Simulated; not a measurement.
Band offset of GaP/GaAs (001) on GaAs by the potential line-up, from a (001) superlattice of 5 double layers of GaP and 5 of GaAs (both in the zinc blende type), in-plane lattice that of GaAs; the cell holds Ga10P5As5. Offsets are the edge of GaAs less that of GaP.

Values marked by level come from PBE (plane waves to 420 eV, PAW); r2SCAN (plane waves to 500 eV, PAW); HSE06 (plane waves to 420 eV, PAW); HSE06 with spin-orbit coupling (plane waves to 420 eV, PAW). Geometries and values that name no level are of the first. Values not marked SOC have no spin–orbit coupling; PBE gaps are too small against experiment. Its k-point mesh 8×8×1, Fermi–Dirac width 0.01 eV. HSE06 ran on meshes of its own (4×4×1, 5×5×4, 4×4×3); its edges and gaps are taken over the mesh and over extra points off it, mostly where PBE has its edges.

| quantity (eV) | GaP, stretched in plane to GaAs's lattice | GaAs |
|---|---|---|
| valence edge over the bulk's mean potential (HSE06) | 2.800 | 1.198 |
| conduction edge over the same (HSE06) | 4.474 | 2.193 |

In the superlattice the mean electrostatic potential energy in GaAs lies +1.728 eV against that in GaP (PBE).

Q: Work out the offsets.

A: Valence: 1.198 − (2.800) + (+1.728) = +0.13 eV. Conduction: 2.193 − (4.474) + (+1.728) = -0.55 eV.
